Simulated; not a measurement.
## MoS2 with two functionals, holes 7.0×10^21 cm⁻³

Take MoS₂ (space group R3m, No. 160; a = 3.153 Å, c = 17.991 Å (hexagonal axes); layered, stacked along the Cartesian z axis) as the base.

(Cell as relaxed with PBE-D3(BJ).)

Levels (PAW): PBE-D3(BJ) (420 eV, no SOC); r2SCAN+rVV10 (500 eV, no SOC).

Each level relaxes its own structure.

```tsv
base	PBE-D3(BJ)	r2SCAN+rVV10
volume per atom	17.21 Å³	18.03 Å³
lattice parameter a	3.153 Å	3.175 Å
band gap	0.76 eV	1.02 eV
```

Perturbation: holes 7.0×10^21 cm⁻³, on a uniform background at fixed cell.

```json
[
 {"quantity": "gap between the host's bands", "PBE-D3(BJ)": "0.81 eV", "r2SCAN+rVV10": "0.94 eV"},
 {"quantity": "Fermi level relative to the doped band's edge (positive inside the band; to 0.05 eV)", "PBE-D3(BJ)": "+1.00 eV", "r2SCAN+rVV10": "+1.05 eV"},
 {"quantity": "gap character", "PBE-D3(BJ)": "indirect, T → k = (0, 0.182, -0.182) in the run's primitive reciprocal basis", "r2SCAN+rVV10": "indirect, T → k = (0.143, 0.476, -0.191) in the run's primitive reciprocal basis"},
 {"quantity": "shift of the gap caused by the change", "PBE-D3(BJ)": "+0.05 eV", "r2SCAN+rVV10": "-0.09 eV"}
]
```

PBE-D3(BJ)'s gap between the host's bands lies 0.122 eV below r2SCAN+rVV10's; PBE-D3(BJ)'s Fermi level from band edge lies 0.05 eV below r2SCAN+rVV10's; they disagree on the gap character; PBE-D3(BJ)'s shift of the gap caused by the change lies 0.14 eV above r2SCAN+rVV10's. Neither level is exact; r2SCAN+rVV10 is the comparison here, not a measurement.

Charged cell with a jellium background: band edges are those of the host's band count, energies are not comparable with the neutral cell, and many-body gap narrowing is missing. No phonon test of stability was made.
